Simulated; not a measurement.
# Amorphous carbon, 512 atoms, cooled at 50 K/ps under 0 GPa

Prepared with LCBOP (C.lcbop) (LAMMPS): heated to 4700 K at 1.8 g/cm3, cooled to 500 K at 50 K/ps under 0 GPa, released and minimised. Geometry as solved with PBE, support functions at accuracy medium on the grid of 420 eV in the unnamed code.

The relaxation was stopped after a set number of steps, with force components up to 1.709 eV/Å left.

```xyz
512
Lattice="17.02 0.00 0.00 0.00 17.02 0.00 0.00 0.00 17.02" Properties=species:S:1:pos:R:3 pbc="T T T"
C     17.10     2.56     6.52
C     16.71     3.68     5.92
C     17.13     4.49     4.78
C      5.77     0.87     1.36
C     15.91    15.01     4.39
C      3.41     1.91     5.42
C     16.35     5.73     4.81
C      2.63     1.73     8.41
C     16.52    17.38     7.39
C     17.29     1.69     7.51
C      1.31     2.25     8.51
C      3.96     2.33     8.54
C      2.79    17.27     8.14
C      3.23    16.41     9.20
C     15.07     2.26     8.86
C     16.27     5.23     9.62
C     16.98     1.26    11.51
C      0.49    17.17    11.74
C      4.77    13.75    11.00
C      3.48    13.43    11.04
C      1.99    15.88    17.13
C      2.58    16.98    16.31
C     15.60     4.48    13.60
C     15.65     2.76    15.63
C     16.31    16.99    16.84
C     16.76     1.31    17.23
C     16.76     3.72    15.48
C      0.92     3.16    16.02
C      2.57     5.43     2.51
C     17.25     6.11     0.46
C     16.75     3.80     1.45
C     16.93     5.27     1.57
C     15.78     5.76     2.35
C      1.51     8.52     3.73
C      2.15     8.35     2.48
C      3.33     9.30     7.95
C      1.60     7.93     5.01
C      2.42     6.90     5.55
C     17.72     8.44     5.93
C      2.78    10.57     7.34
C     15.77     7.92    10.36
C     16.36     7.66     9.07
C      3.01     7.06     6.84
C      3.49     7.84    10.13
C     17.16     6.37     9.29
C      1.51     6.29     9.62
C     16.08     8.47     7.96
C     13.48     5.38     9.49
C     16.77     3.97     9.51
C      3.66     4.79    12.48
C      2.80     6.90    12.40
C      1.96     8.00    11.98
C     17.31     6.06    14.28
C      3.45     7.43    15.47
C     11.39     5.89    11.72
C      1.13     6.54    15.28
C     15.50     2.21    17.01
C     14.40     1.21    17.40
C      2.01     7.64    15.15
C      1.84     8.89    14.58
C      3.14     6.24     1.59
C      3.39     7.67     2.00
C     13.28     5.72     2.25
C      1.29     8.82     1.39
C     17.27     9.29     3.50
C      6.28     9.74     5.04
C      6.03    11.79     2.17
C      0.61    11.52     4.71
C      4.99    10.02     5.17
C      5.75    11.90     3.64
C     14.84    11.94     8.35
C     15.54    11.96     5.90
C     17.02     8.50     6.96
C      1.72    11.98    11.69
C     15.82    11.96     7.24
C     17.33    13.76     7.05
C     17.01    11.63     9.82
C      0.65    11.21    11.08
C     14.42    13.86     9.83
C     14.59    12.69    10.70
C     13.45     4.71    10.76
C     17.02     6.79    13.05
C     11.54    11.53    10.98
C      4.10     8.16    14.38
C      0.68     7.97    12.46
C     16.76     9.13    12.40
C     15.80     6.52    12.41
C     15.77    13.51    14.19
C     15.54     7.85    16.43
C     16.84     8.35     1.48
C      3.48    13.01    16.00
C      3.77    12.47     2.68
C      1.79     9.59     0.33
C      6.16    10.21     2.17
C      0.88    10.46    16.67
C      4.04    10.96     5.01
C     17.31    12.64     0.68
C     16.40    13.64     4.21
C      1.22     4.16     3.98
C      1.24     2.88     3.25
C     16.53    12.52     4.97
C      1.69    11.47     5.46
C     17.19    13.61     2.99
C     16.95    16.48     6.38
C     11.55    12.52     7.23
C      1.42    14.67     7.25
C      1.33    15.96     6.68
C      2.43    16.88     6.82
C      2.09    11.64     8.11
C      2.82    12.87     8.26
C     13.55     0.61     9.75
C     14.75     0.86     9.05
C     15.42    11.59     9.91
C     17.07    15.33    13.35
C      0.82    15.93    12.27
C      1.93    15.00    11.95
C     17.14    13.25    14.45
C      0.90    14.39    14.05
C     16.54    15.68    17.19
C      0.77    15.03    17.06
C      3.57    11.78    15.12
C      1.89    13.13    15.98
C      1.02    13.65    17.03
C      1.01    14.76     2.70
C      4.39    11.82     3.87
C      3.25    13.76     2.93
C      3.40     1.85     3.99
C      2.33     5.10     3.76
C      4.55     1.49     3.28
C      5.89     1.85     3.49
C      7.67     2.71     4.70
C     10.10     2.87     4.35
C      5.44    16.27     5.14
C      2.74    15.10     9.37
C      4.88    17.23     5.97
C      5.29     3.42     5.29
C      0.71    17.26     2.29
C      4.43    16.74    10.00
C      4.25     2.70     6.09
C      8.16     3.75     9.43
C      4.69     0.97    10.45
C      3.88     2.09     9.98
C      1.15     3.43     9.28
C      2.20     3.91    10.16
C      2.66    14.64    10.81
C      3.77     3.43    12.12
C      3.25     3.09    10.78
C      3.28     5.83    17.27
C      4.58     2.66    13.04
C      4.87     2.99    14.49
C      2.19     1.30    16.35
C      3.09     2.36    15.94
C      3.96    16.72    16.00
C      4.89     0.76    16.01
C      4.38     2.06    15.53
C     12.25     9.87     3.56
C      6.03     0.68    17.01
C      8.07     4.88     2.50
C      2.31     3.63    16.02
C      6.32     2.62     4.60
C      6.62     1.62     2.25
C      4.21     5.56     5.59
C      7.30     5.56     1.49
C      8.51     5.53     3.70
C      4.76     2.19     7.40
C      4.26     6.34     6.80
C      3.03     5.78     4.89
C      7.01     8.51     5.26
C      5.34     4.76     5.22
C      5.50     6.35     7.53
C      6.57     5.52     5.42
C      8.08     4.40     8.28
C      8.50     4.17    10.75
C      8.45     5.49    11.10
C      2.48     7.28     9.20
C      2.66     7.93     7.96
C      2.07     5.27    10.59
C      3.80     6.97    13.34
C      5.51     8.45    14.03
C      5.46     9.07    12.70
C      2.36     4.86    16.64
C      6.51     6.00    16.23
C      2.75     5.63    11.75
C     17.19     9.99    11.35
C      4.07     6.70    16.40
C      5.67     7.32     1.09
C      5.48     6.80    16.85
C      9.35     8.45     1.01
C      7.63     2.51     1.80
C      8.24     3.49     2.64
C      4.61     8.20     1.71
C      6.80     6.87     1.83
C      7.28     9.27     2.31
C      7.11     7.84     2.88
C      5.64    13.66    16.92
C      6.91    15.14    15.31
C      7.23     7.54     4.28
C      7.90     8.94     6.29
C     11.81    10.99     2.79
C     10.35    11.09     2.52
C      6.81    12.03     4.66
C      7.26    10.85     5.24
C      9.63    12.17     3.01
C     10.35    12.74     4.20
C      5.68     6.93     8.84
C      4.85     8.05     9.50
C     17.08    12.52     7.60
C      3.64    11.14    10.36
C      2.91     8.71    11.07
C      3.62     9.96    11.24
C      2.87    12.16    10.96
C      7.94    10.30     9.26
C      4.47     9.95    12.41
C      3.15    10.15    17.08
C      3.17    11.76    13.70
C      3.24     9.47    14.46
C      3.52    10.40    13.34
C      0.78     9.89    14.43
C      3.45    10.50    15.68
C      9.03    14.90    13.41
C      8.56     9.41     1.76
C      8.97    11.65     0.78
C      4.53    11.99     1.41
C      4.48    12.95    17.21
C      2.68    15.69     1.29
C      3.22    16.82     2.09
C      4.28    16.45     2.99
C      4.51    15.66     4.10
C      3.93    14.40     3.98
C      6.45    13.53     7.95
C      2.19     1.85     3.23
C      2.04     0.63     2.54
C      2.87    11.01     5.93
C      4.19    12.63     8.55
C      5.26    13.59     8.70
C      5.32    14.36     9.94
C      4.52    11.44     9.31
C      5.63     1.83    12.61
C      3.37    17.53     5.92
C      2.29    12.57    12.97
C      9.32    10.21    13.26
C      9.72    10.34    11.82
C      2.11    14.02    13.16
C     10.25    16.69    11.37
C      9.05    11.16    10.97
C     10.35    13.13    12.75
C      2.32    14.60    14.51
C      3.48    14.39    15.40
C      4.90     9.64     1.80
C      0.93    12.36    15.16
C      4.38    15.37    15.81
C     10.20    17.48    12.59
C      8.58    16.16    13.84
C      7.43    16.35    14.61
C      2.30    14.64     2.23
C      4.54     0.63     2.09
C     11.03    16.58     3.41
C     10.36    17.27     4.59
C     11.98     4.81     4.07
C     12.61     4.53     2.79
C      7.15    14.59     4.77
C     11.80     2.13     5.85
C     10.66     1.74     4.91
C     10.40     6.12     9.28
C      2.33    14.24     8.29
C      8.39     2.38     9.06
C     11.09     5.34     8.39
C     10.21     4.44     7.55
C      9.60     2.09     8.39
C     10.28     1.24     9.39
C      7.53     1.43     9.65
C      7.12     1.57    10.98
C      6.68    16.17     9.21
C      7.23     2.06    14.57
C      5.79     1.32    11.31
C     12.89     3.37    11.16
C      6.97     2.14    13.14
C     11.68     1.22    14.98
C      7.05     3.33    15.34
C      7.55     3.71    16.61
C      9.71    17.06    13.86
C      7.29     0.77    16.49
C      8.06     2.61    17.45
C     12.25     4.03    15.14
C      8.53     1.30    16.92
C     12.56     2.07     1.90
C     11.11     6.83     2.35
C     11.01     6.44     3.81
C     10.61     4.25     4.31
C      9.89     5.38     4.08
C     11.26     9.23     4.43
C     10.65    10.30     5.15
C      6.66     6.01     6.70
C      8.15     6.14     6.88
C      7.63     6.19     4.65
C      8.78     9.66     8.39
C      8.81     4.86     7.27
C      8.57     7.19    12.76
C      8.62     7.18     7.80
C      9.04     6.63     9.10
C      7.83     2.23    12.06
C      8.98     3.08    11.65
C      8.04     6.45    10.00
C      6.74     7.08     9.70
C      6.44     6.22    14.76
C      5.64     5.25    14.13
C      4.45     5.63    13.36
C      9.30     7.77    13.83
C      5.85     3.94    14.68
C     10.80     5.87    14.17
C      7.17     7.65    12.70
C      6.51     7.53    14.04
C      7.14     5.06    17.13
C     10.09     6.97    14.70
C     10.09     7.42    16.03
C      9.36     8.56    16.53
C     11.60     7.71     4.53
C     12.34     6.49     1.63
C     10.27     7.40     1.36
C     10.83     6.97    17.12
C      9.51    10.50     1.47
C      9.73    10.37     6.34
C     12.87    13.31     2.02
C     12.54    12.05     2.44
C     10.00    10.20     7.69
C     11.76    12.19     9.76
C      8.29    10.29     6.00
C      6.98    13.34     5.32
C      8.40     8.48     7.54
C     11.04    11.80     4.94
C     11.04    13.43     9.72
C      8.60    16.18     7.80
C      8.46    11.61     9.87
C     11.37    10.32     8.22
C      4.49     9.26     8.70
C      5.41    10.29     9.08
C      6.25     8.39    10.30
C      6.37     8.40    11.82
C     13.84    12.10    11.71
C     12.78    12.79    12.50
C      9.23     9.12    14.15
C      9.12     9.55    15.54
C      8.64    13.78    14.16
C      9.19    11.34    14.09
C      4.09    10.55     1.12
C      8.63    11.88    16.49
C      7.78    13.95    15.24
C     10.11    14.52    12.56
C     15.41    10.27    14.41
C     15.40    11.50    16.80
C      7.82    13.07    16.34
C      6.92    13.21     0.39
C      5.72    14.82    16.01
C     11.25    15.02     3.31
C     12.20    14.52     2.44
C     11.04    17.36     2.34
C     10.53    14.22     4.30
C     13.64     1.15     1.52
C      6.70    13.28     6.66
C      6.88    15.88     5.02
C      8.65    12.96     9.12
C      6.82     0.65     7.42
C      5.61     1.08     6.91
C     10.43     3.01     7.72
C      7.87    16.99     6.85
C      8.08    16.60     5.53
C      5.56    15.76     9.85
C      6.92    17.55     8.85
C      6.60     9.75     9.57
C     10.80    14.74    10.18
C      7.76    15.39     8.67
C      7.72    13.90     8.66
C     10.53    15.30    11.48
C     10.37    17.37    15.19
C     11.51    12.47    12.15
C     10.72     1.79    12.74
C      9.43    12.67    13.70
C      8.56    12.39     1.96
C      9.80     0.96    16.48
C     10.92     1.60    17.16
C      7.17    12.61     1.64
C     13.90    13.26     0.97
C      7.25     0.74    15.06
C      8.71     2.89     3.91
C     11.32     1.36     1.51
C     13.70     1.57     4.47
C      0.92     1.86    16.54
C     15.84     6.41     3.67
C     14.00     0.59     3.76
C     16.14    15.47     5.67
C     13.07     2.45     5.31
C     13.50     3.79     5.78
C     11.72     2.53     7.21
C     12.87     2.34     8.07
C     14.20     2.76     7.81
C     15.31     6.84    11.07
C     14.84    15.66     8.41
C     15.91     2.80     9.75
C     10.17    16.96     9.94
C     10.30     2.84    11.87
C     11.38     2.02     9.96
C     13.64     2.54    11.94
C     15.08     2.66    12.04
C     16.63     4.78    14.51
C     14.18     1.27    13.99
C     15.32     3.13    13.38
C     11.89     1.76    13.60
C     13.16     1.75    13.05
C     11.83     2.08    16.20
C     14.73    12.76    14.76
C     15.02     2.35    14.50
C     15.57     3.50     0.74
C     13.46    13.65    14.81
C     17.33     2.71     2.16
C     12.61     3.29    16.28
C     13.17     3.81    17.51
C     12.62     3.51     1.85
C     13.41     6.23     5.41
C     12.98     7.43     4.69
C     16.98    10.55     3.85
C     14.44     3.75     6.85
C     15.65     4.50     6.58
C     14.43     6.57     6.39
C     13.99     7.47     7.41
C     13.00     4.95     5.15
C     12.58     5.69     8.51
C     12.80     7.11     8.12
C     14.61     8.76     7.78
C     14.84     5.61    10.18
C     11.15    10.16    11.29
C     11.11     6.65    10.49
C     11.70     7.88    10.32
C     11.46     2.99    10.92
C     13.27     9.35    12.14
C     12.06     9.03    11.32
C     12.79     5.57    11.84
C      9.10     6.05    12.25
C     10.46     5.71    12.73
C     13.75     8.57    13.28
C     13.43     7.19    13.71
C     11.87     5.34    15.01
C     12.70     6.29    15.88
C     13.56     7.09    15.14
C     14.57     8.13    15.52
C     14.50     4.40     0.72
C     14.59     5.45     1.71
C     12.15     6.56    17.20
C     14.04     8.27     4.11
C     15.13    11.43    15.36
C     16.26     8.52     2.71
C     14.38    11.29     5.32
C     16.82    12.73     2.00
C     15.66    11.03     3.26
C     15.67    11.81     2.13
C     15.25     7.77     3.58
C     10.52    13.41     7.42
C     12.32     9.35     8.38
C      9.99    13.22     8.75
C     13.56    11.26     7.83
C      0.72    11.83     8.69
C     13.67     9.75     8.05
C     15.64     5.80     6.09
C     10.32    15.71     9.20
C      9.93    15.63     7.80
C     12.07    11.66     8.34
C     15.97     9.25    11.03
C     15.01    10.37    10.74
C     14.01    10.63    11.66
C     13.57     5.98    12.85
C     14.96     5.55    12.95
C     12.13     8.07     8.91
C     14.55     9.09    14.39
C      8.95    10.96    15.45
C     16.43     7.45     0.33
C      1.21     5.79    16.54
C     16.84    11.33    17.17
C     13.59     9.60     3.76
C     14.47    10.74     4.04
C     14.77    12.14     0.91
C     13.30    11.42     6.27
C     12.07    12.04     6.00
C     14.85    16.02     2.12
C     15.91    15.74     3.06
C     17.11     1.39     1.70
C     14.96    15.58     0.63
C     14.75    13.42     8.54
C     14.02    17.09     2.44
C     16.11    14.47     6.70
C     10.13    14.64     6.76
C      9.98    14.96     5.37
C     15.10    14.48     7.69
C     15.42    16.97     8.24
C     14.26    15.31     9.68
C     13.55    16.30    10.45
C      9.49    16.35     5.15
C     12.62     1.61     9.32
C     13.03    13.90    13.46
C     13.36    15.18    12.81
C     13.14    15.87    11.69
C     16.06     2.22    11.12
C     16.58     9.85    13.70
C     15.73    14.93    13.60
C     14.59    15.76    13.39
C     14.56    16.97    14.16
C     11.79    16.80    15.31
C     12.87    16.03    15.57
C     14.18    16.69    15.52
C     14.85    16.93    16.80
C      0.96    10.95    15.35
C     17.24    15.94     2.57
C     14.02    14.47    17.13
C     13.36    14.62    15.86
```
